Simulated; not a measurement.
Response to strain in MoSi2

Consider MoSi2 (space group I4/mmm, No. 139; a = 3.190 Å, c = 7.822 Å; relaxed with 0.1 eV smearing). Axes: x, y, z lie along a, b, c of the conventional cell.

Strains are applied to the cell and any free atomic positions relax.

Calculations: plane-wave PAW DFT at the PBEsol level (unnamed code 420 eV), no spin-orbit coupling.

Candidates:
(a) tensor shear ε_xz = +0.29 %
(b) tensor shear ε_xz = +0.57 %
(c) tensor shear ε_xz = +1.14 %
(d) tensor shear ε_xz = +0.86 %

Notes on the quantities. energy relative to the base: free energy F.

Q: Order them by energy relative to the base, lowest first.

A: (a) tensor shear ε_xz = +0.29 % (+0.3 meV/atom), (b) tensor shear ε_xz = +0.57 % (+1.1 meV/atom), (d) tensor shear ε_xz = +0.86 % (+2.5 meV/atom), (c) tensor shear ε_xz = +1.14 % (+4.4 meV/atom)

Whether these cells are dynamically stable was not tested. The final runs are not spin-polarised.
